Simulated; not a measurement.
Start from CuCl in the zinc blende structure (space group F-43m, No. 216; a = 5.357 Å). Axes: x, y, z lie along the cube axes.

The values are results of r2SCAN, scalar-relativistic without spin-orbit coupling, not measurements.

Before the change:

The shortest interatomic distance is 2.320 Å, the smallest direct gap comes out as 0.97 eV and the band gap is 0.97 eV.

Perturbation: a free-standing slab of 3 layers (6 atoms, 2 a layer) is cut normal to [110], with 15 Å of vacuum and the in-plane cell held at bulk.

Problem. Predict the new excess energy per area of both faces.

Solution. The excess energy per area of both faces (slab less bulk energy over the cell's area: twice a surface energy) comes out as 0.05 J/m².

Problem. What does the calculation give for the shortest interatomic distance after the change?

Solution. The shortest interatomic distance falls by 0.096 Å, from 2.320 Å to 2.224 Å.

Problem. How does this affect the gap character?

Solution. The gap character comes out as indirect, Z → X.

Problem. What happens to the smallest direct gap?

Solution. The smallest direct gap goes up by 1.01 eV, from 0.97 eV to 1.98 eV.

Problem. What does the calculation give for the band gap after the change?

Solution. The band gap goes up by 0.81 eV, from 0.97 eV to 1.78 eV.

The excess energy carries the mismatch between the slab's and the bulk's meshes. No phonon test of stability was made. No Hubbard U is applied. All final runs are without spin polarisation. Labels are those of the standard path for the cell's own space group.
